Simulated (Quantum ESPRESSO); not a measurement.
## Worked example: self-consistent single point of KYTe₂ (R-3m, 4 atoms in the cell) in Quantum ESPRESSO

Computed with LDA (PZ), PSlibrary PAW (LDA) pseudopotentials (plane waves; Quantum ESPRESSO).

Input:

```fortran
&control
  calculation = 'scf'
  prefix = 'scf'
  outdir = './tmp/'
  pseudo_dir = './'
  verbosity = 'high'
  tprnfor = .true.
  tstress = .true.
/
&system
  ibrav = 0
  celldm(1) = 16.24259225
  nat = 4
  ntyp = 3
  ecutwfc = 50
  ecutrho = 350
  occupations = 'smearing'
  smearing = 'fermi-dirac'
  degauss = 0.0036749
/
&electrons
  conv_thr = 1.0e-11
/
ATOMIC_SPECIES
K     39.0983  K.pz-spn-kjpaw_psl.1.0.0.UPF
Y     88.9058  Y.pz-spn-kjpaw_psl.1.0.0.UPF
Te   127.6000  Te.pz-n-kjpaw_psl.1.0.0.UPF
ATOMIC_POSITIONS angstrom
K     0.00000000    0.00000000   12.28728600
Y     0.00000000    0.00000000    0.00000000
Te    0.00000000    0.00000000    6.47144322
Te    0.00000000    0.00000000   18.10312878
K_POINTS automatic
3 3 3  0 0 0
CELL_PARAMETERS alat
   0.26228830     0.15143222     0.95303364
  -0.26228830     0.15143222     0.95303364
   0.00000000    -0.30286444     0.95303364
```

Output (repeated stretches shortened):

```
     file K.pz-spn-kjpaw_psl.1.0.0.UPF: wavefunction(s)  3S renormalized
     file Y.pz-spn-kjpaw_psl.1.0.0.UPF: wavefunction(s)  4S 4P renormalized
     file Te.pz-n-kjpaw_psl.1.0.0.UPF: wavefunction(s)  5S 5P renormalized
     Message from routine setup:
     using ibrav=0 with symmetry is DISCOURAGED, use correct ibrav instead
     G-vector sticks info
     --------------------
     sticks:   dense  smooth     PW     G-vecs:    dense   smooth      PW
     Sum        3733    2137    621               107763    46521    7357

     bravais-lattice index     =            0
     lattice parameter (alat)  =      16.2426  a.u.
     unit-cell volume          =     973.2462 (a.u.)^3
     number of atoms/cell      =            4
     number of atomic types    =            3
     number of electrons       =        32.00
     number of Kohn-Sham states=           20
     kinetic-energy cutoff     =      50.0000  Ry
     charge density cutoff     =     350.0000  Ry
     scf convergence threshold =      1.0E-11
     mixing beta               =       0.7000
     number of iterations used =            8  plain     mixing
     Exchange-correlation= SLA  PZ   NOGX NOGC
                           (   1   1   0   0   0   0   0)

     crystal axes: (cart. coord. in units of alat)
               a(1) = (   0.262288   0.151432   0.953034 )
               a(2) = (  -0.262288   0.151432   0.953034 )
               a(3) = (   0.000000  -0.302864   0.953034 )

     reciprocal axes: (cart. coord. in units 2 pi/alat)
               b(1) = (  1.906299  1.100602  0.349760 )
               b(2) = ( -1.906299  1.100602  0.349760 )
               b(3) = (  0.000000 -2.201205  0.349760 )

     ./K.pz-spn-kjpaw_psl.1.0.0.UPF
     Pseudo is Projector augmented-wave + core cor, Zval =  9.0
     Shape of augmentation charge: PSQ
     Using radial grid of 1165 points,  6 beta functions with:
     Q(r) pseudized with 0 coefficients

   [... lines left out ...]

   Crystallographic axes

     site n.     atom                  positions (cryst. coord.)
         1        K      tau(   1) = (  0.5000000  0.5000000  0.5000000  )
         2        Y      tau(   2) = (  0.0000000  0.0000000  0.0000000  )
         3        Te     tau(   3) = (  0.2633390  0.2633390  0.2633390  )
         4        Te     tau(   4) = (  0.7366610  0.7366610  0.7366610  )

     number of k points=     6  Fermi-Dirac smearing, width (Ry)=  0.0037
                       cart. coord. in units 2pi/alat
        k(    1) = (   0.0000000   0.0000000   0.0000000), wk =   0.0740741
        k(    2) = (   0.0000000  -0.7337349   0.1165868), wk =   0.4444444
        k(    3) = (  -0.6354331  -0.3668675   0.2331735), wk =   0.4444444
        k(    4) = (  -0.6354331   1.1006024  -0.0000000), wk =   0.4444444
        k(    5) = (   0.0000000   0.0000000   0.3497603), wk =   0.1481481
        k(    6) = (   0.0000000   1.4674699   0.1165868), wk =   0.4444444

     Dense  grid:   107763 G-vectors     FFT dimensions: ( 100, 100, 100)

     Smooth grid:    46521 G-vectors     FFT dimensions: (  75,  75,  75)

     Initial potential from superposition of free atoms

     starting charge      31.9806, renormalised to      32.0000
     Self-consistent Calculation

     iteration #  1     ecut=    50.00 Ry     beta= 0.70
     Davidson diagonalization with overlap

---- Real-time Memory Report at c_bands before calling an iterative solver
           431 MiB given to the printing process from OS
           135 MiB allocation reported by mallinfo(arena+hblkhd)
------------------
     ethr =  1.00E-02,  avg # of iterations =  2.5

     Threshold (ethr) on eigenvalues was too large:
     Diagonalizing with lowered threshold

     Davidson diagonalization with overlap

---- Real-time Memory Report at c_bands before calling an iterative solver
           467 MiB given to the printing process from OS
           157 MiB allocation reported by mallinfo(arena+hblkhd)
------------------
     ethr =  4.13E-04,  avg # of iterations =  2.3

     total energy              =   -1087.66856281 Ry
     estimated scf accuracy    <       0.11865059 Ry

     iteration #  2     ecut=    50.00 Ry     beta= 0.70
     Davidson diagonalization with overlap

   [... lines left out ...]
------------------
     ethr =  1.88E-04,  avg # of iterations =  4.7

     total energy              =   -1087.70620700 Ry
     estimated scf accuracy    <       0.02033878 Ry

   [... 9 blocks of this kind left out ...]

     iteration # 13     ecut=    50.00 Ry     beta= 0.70
     Davidson diagonalization with overlap

---- Real-time Memory Report at c_bands before calling an iterative solver
           494 MiB given to the printing process from OS
           196 MiB allocation reported by mallinfo(arena+hblkhd)
------------------
     ethr =  2.14E-13,  avg # of iterations =  3.3

     total energy              =   -1087.71045341 Ry
     estimated scf accuracy    <          2.7E-11 Ry

     iteration # 14     ecut=    50.00 Ry     beta= 0.70
     Davidson diagonalization with overlap

---- Real-time Memory Report at c_bands before calling an iterative solver
           495 MiB given to the printing process from OS
           196 MiB allocation reported by mallinfo(arena+hblkhd)
------------------
     ethr =  1.00E-13,  avg # of iterations =  2.8
     End of self-consistent calculation

          k = 0.0000 0.0000 0.0000 (  5897 PWs)   bands (ev):

   -37.7819 -24.7226 -17.8093 -17.7482 -17.7482  -8.4673  -8.4023  -8.4023
    -5.5629  -4.8327   1.7424   3.4307   3.4307   4.5557   4.9462   4.9462
     6.9773   6.9773   7.0279   7.5327

     occupation numbers
     1.0000   1.0000   1.0000   1.0000   1.0000   1.0000   1.0000   1.0000
     1.0000   1.0000   1.0000   1.0000   1.0000   1.0000   1.0000   1.0000
     0.0000   0.0000   0.0000   0.0000

          k = 0.0000-0.7337 0.1166 (  5783 PWs)   bands (ev):

   -37.7803 -24.7184 -17.7995 -17.7903 -17.7572  -8.4925  -8.4286  -8.4196
    -5.0904  -4.8488   2.1612   2.6152   2.9072   3.5376   4.0661   4.1079
     6.5249   7.8943   7.9785   8.4976

     occupation numbers
     1.0000   1.0000   1.0000   1.0000   1.0000   1.0000   1.0000   1.0000
     1.0000   1.0000   1.0000   1.0000   1.0000   1.0000   1.0000   1.0000
     0.0000   0.0000   0.0000   0.0000

   [... 4 blocks of this kind left out ...]

     the Fermi energy is     5.5930 ev

!    total energy              =   -1087.71045341 Ry
     estimated scf accuracy    <          5.6E-13 Ry
     smearing contrib. (-TS)   =      -0.00000005 Ry
     internal energy E=F+TS    =   -1087.71045337 Ry

     The total energy is F=E-TS. E is the sum of the following terms:
     one-electron contribution =     -50.90193796 Ry
     hartree contribution      =      36.72316668 Ry
     xc contribution           =     -62.25408001 Ry
     ewald contribution        =    -118.74769209 Ry
     one-center paw contrib.   =    -892.52990999 Ry
      -> PAW hartree energy AE =     101.96393637 Ry
      -> PAW hartree energy PS =    -101.48819598 Ry
      -> PAW xc energy AE      =    -952.18914566 Ry
      -> PAW xc energy PS      =      59.18349528 Ry
      -> total E_H with PAW    =      37.19890707 Ry
      -> total E_XC with PAW   =    -955.25973039 Ry

     convergence has been achieved in  14 iterations

     Forces acting on atoms (cartesian axes, Ry/au):

     atom    1 type  1   force =    -0.00000000    0.00000000   -0.00000000
     atom    2 type  2   force =     0.00000000    0.00000000    0.00000000
     atom    3 type  3   force =     0.00000000   -0.00000000    0.01115498
     atom    4 type  3   force =    -0.00000000    0.00000000   -0.01115498

     Total force =     0.015776     Total SCF correction =     0.000001

          total   stress  (Ry/bohr**3)                   (kbar)     P=      -28.21
  -0.00018007   0.00000000   0.00000000          -26.49        0.00        0.00
   0.00000000  -0.00018007   0.00000000            0.00      -26.49        0.00
   0.00000000   0.00000000  -0.00021521            0.00        0.00      -31.66

   JOB DONE.
```

The run converged in 14 iterations.

The starting cell comes from a database of computed structures (which also holds hypothetical and non-ambient phases and stackings), without a prior relaxation at this level. Its lattice was rescaled by up to half a per cent.

Cost on one core of a shared machine: roughly 3 min.
